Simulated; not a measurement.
The reference is BN in the h-BN type structure (space group P6_3/mmc, No. 194; a = 2.5006 Å, c = 6.5258 Å).

Computed with r2SCAN+rVV10, no spin-orbit coupling.

One change was made to it. Results:

```tsv
quantity	base	after
width of the top valence band	3.33 eV	3.01 eV
band gap	4.74 eV	1.90 eV
gap character	indirect, k = (0.267, 1/3, 0) in the run's primitive reciprocal basis → M	direct at Γ
electron mass (principal values)	–	0.16, 0.19, 0.19 mₑ
lattice parameter a	2.501 Å	3.300 Å
```

**Question.** Which of these changes matches the shifts?
A. B → Ga
B. N → F
C. N → P

**Answer.** A, B → Ga. For comparison, the band gap in the other runs: N → F gives 1.86 eV; N → P gives 0.84 eV.

Masses are band curvatures over ±0.01 Å⁻¹ around the edge. Swap products start from the parent's structure and symmetry; they can be hypothetical, and stability was not tested.
